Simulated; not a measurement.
## A computed series for In2Bi: response to strain

Consider In₂Bi (space group P6_3/mmc, No. 194; a = 5.452 Å, c = 6.487 Å). Axes: x lies along a and z along c of the hexagonal cell.

Strains are applied to the cell and any free atomic positions relax; under biaxial strain the out-of-plane vector relaxes too.

Level of theory: PBEsol (PAW; 420 eV plane waves; no SOC).

Notes on the quantities. energy relative to the base: free energy F; pressure: mean of the normal stresses, compression positive.

```json
[
 {"variant": "base", "energy relative to the base": "0 meV/atom", "shortest interatomic distance": "3.148 Å", "pressure": "0.0 GPa", "space group": "P6_3/mmc (No. 194)"},
 {"variant": "biaxial strain +2.12 %, plane normal [001], relaxed out of plane", "energy relative to the base": "–", "shortest interatomic distance": "3.202 Å", "pressure": "-1.3 GPa", "space group": "P6_3/mmc (No. 194)"},
 {"variant": "isotropic strain +4.10 %", "energy relative to the base": "+51 meV/atom", "shortest interatomic distance": "3.277 Å", "pressure": "-4.1 GPa", "space group": "P6_3/mmc (No. 194)"},
 {"variant": "uniaxial strain ε_xx = +0.80 %", "energy relative to the base": "+0.4 meV/atom", "shortest interatomic distance": "3.156 Å", "pressure": "-0.4 GPa", "space group": "Cmcm (No. 63)"},
 {"variant": "uniaxial strain ε_zz = +0.30 %", "energy relative to the base": "+0.1 meV/atom", "shortest interatomic distance": "3.148 Å", "pressure": "-0.1 GPa", "space group": "P6_3/mmc (No. 194)"}
]
```

Without a gap, meshes like the base's 10×10×7 leave anisotropic stresses uncertain by several tenths of a GPa, and small strain energies with them. Stability against distortions was not tested.
